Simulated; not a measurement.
Step 1 of the relaxation of Mo vacancy + Re on the Mo site in bcc Mo, charge 0: positions (Å) and forces (eV/Å). All values below come from PBE, PAW (plane waves to 420 eV). 4×4×4 shifted k-points, no spin polarisation. The relaxation began from host sites. No random moves were made, so the site's symmetry is held.

```
53
Lattice="9.4825 0.0000 0.0000 0.0000 9.4825 0.0000 0.0000 0.0000 9.4825" Properties=species:S:1:pos:R:3:forces:R:3 pbc="T T T"
Re     1.5804     1.5804     1.5804    0.0474    0.0474    0.0474
Mo     0.0000     0.0000     3.1608    0.0756    0.0756   -0.5359
Mo     1.5804     1.5804     4.7412    0.0271    0.0271   -0.0506
Mo     0.0000     0.0000     6.3216   -0.0010   -0.0010    0.3798
Mo     1.5804     1.5804     7.9020   -0.1213   -0.1213    0.2156
Mo     0.0000     3.1608     0.0000    0.0756   -0.5359    0.0756
Mo     1.5804     4.7412     1.5804    0.0271   -0.0506    0.0271
Mo     0.0000     3.1608     3.1608    0.0128   -0.1035   -0.1035
Mo     1.5804     4.7412     4.7412   -0.1270   -0.0056   -0.0056
Mo     0.0000     3.1608     6.3216   -0.0018   -0.0569    0.0475
Mo     1.5804     4.7412     7.9020    0.0242   -0.0124   -0.0050
Mo     0.0000     6.3216     0.0000   -0.0010    0.3798   -0.0010
Mo     1.5804     7.9020     1.5804   -0.1213    0.2156   -0.1213
Mo     0.0000     6.3216     3.1608   -0.0018    0.0475   -0.0569
Mo     1.5804     7.9020     4.7412    0.0242   -0.0050   -0.0124
Mo     0.0000     6.3216     6.3216   -0.0315    0.0430    0.0430
Mo     1.5804     7.9020     7.9020   -0.0676    0.1069    0.1069
Mo     3.1608     0.0000     0.0000   -0.5359    0.0756    0.0756
Mo     4.7412     1.5804     1.5804   -0.0506    0.0271    0.0271
Mo     3.1608     0.0000     3.1608   -0.1035    0.0128   -0.1035
Mo     4.7412     1.5804     4.7412   -0.0056   -0.1270   -0.0056
Mo     3.1608     0.0000     6.3216   -0.0569   -0.0018    0.0475
Mo     4.7412     1.5804     7.9020   -0.0124    0.0242   -0.0050
Mo     3.1608     3.1608     0.0000   -0.1035   -0.1035    0.0128
Mo     4.7412     4.7412     1.5804   -0.0056   -0.0056   -0.1270
Mo     3.1608     3.1608     3.1608   -0.1965   -0.1965   -0.1965
Mo     4.7412     4.7412     4.7412    0.0568    0.0568    0.0568
Mo     3.1608     3.1608     6.3216   -0.0875   -0.0875    0.0618
Mo     4.7412     4.7412     7.9020    0.0358    0.0358    0.1223
Mo     3.1608     6.3216     0.0000   -0.0569    0.0475   -0.0018
Mo     4.7412     7.9020     1.5804   -0.0124   -0.0050    0.0242
Mo     3.1608     6.3216     3.1608   -0.0875    0.0618   -0.0875
Mo     4.7412     7.9020     4.7412    0.0358    0.1223    0.0358
Mo     3.1608     6.3216     6.3216   -0.0743    0.0695    0.0695
Mo     4.7412     7.9020     7.9020    0.0374   -0.0424   -0.0424
Mo     6.3216     0.0000     0.0000    0.3798   -0.0010   -0.0010
Mo     7.9020     1.5804     1.5804    0.2156   -0.1213   -0.1213
Mo     6.3216     0.0000     3.1608    0.0475   -0.0018   -0.0569
Mo     7.9020     1.5804     4.7412   -0.0050    0.0242   -0.0124
Mo     6.3216     0.0000     6.3216    0.0430   -0.0315    0.0430
Mo     7.9020     1.5804     7.9020    0.1069   -0.0676    0.1069
Mo     6.3216     3.1608     0.0000    0.0475   -0.0569   -0.0018
Mo     7.9020     4.7412     1.5804   -0.0050   -0.0124    0.0242
Mo     6.3216     3.1608     3.1608    0.0618   -0.0875   -0.0875
Mo     7.9020     4.7412     4.7412    0.1223    0.0358    0.0358
Mo     6.3216     3.1608     6.3216    0.0695   -0.0743    0.0695
Mo     7.9020     4.7412     7.9020   -0.0424    0.0374   -0.0424
Mo     6.3216     6.3216     0.0000    0.0430    0.0430   -0.0315
Mo     7.9020     7.9020     1.5804    0.1069    0.1069   -0.0676
Mo     6.3216     6.3216     3.1608    0.0695    0.0695   -0.0743
Mo     7.9020     7.9020     4.7412   -0.0424   -0.0424    0.0374
Mo     6.3216     6.3216     6.3216    0.0527    0.0527    0.0527
Mo     7.9020     7.9020     7.9020    0.1121    0.1121    0.1121
```

The cell's energy here lies 0.080 eV above the relaxed end, reached after 5 steps.
